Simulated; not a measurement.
Take Si in the diamond structure (space group Fd-3m, No. 227; a = 5.434 Å) as the base. Axes: x, y, z lie along the cube axes.

Calculations: Kohn–Sham DFT with the PBEsol functional, run with PAW and 420 eV plane waves, no SOC.

Base values:

* **Shortest interatomic distance**: 2.353 Å

Modification: biaxial strain +3.35 %, plane normal [110], relaxed out of plane (Cartesian); in-plane vectors clamped, the third vector and the atoms free.

### Question
Estimate the effect on the out-of-plane strain.

### Answer
The out-of-plane strain is -1.51 %.

### Question
Predict the new shortest interatomic distance.

### Answer
The shortest interatomic distance increases by 0.021 Å, from 2.353 Å to 2.374 Å.

A biaxial case was relaxed in a doubled cell and then solved in the primitive one. No phonon test of stability was made.
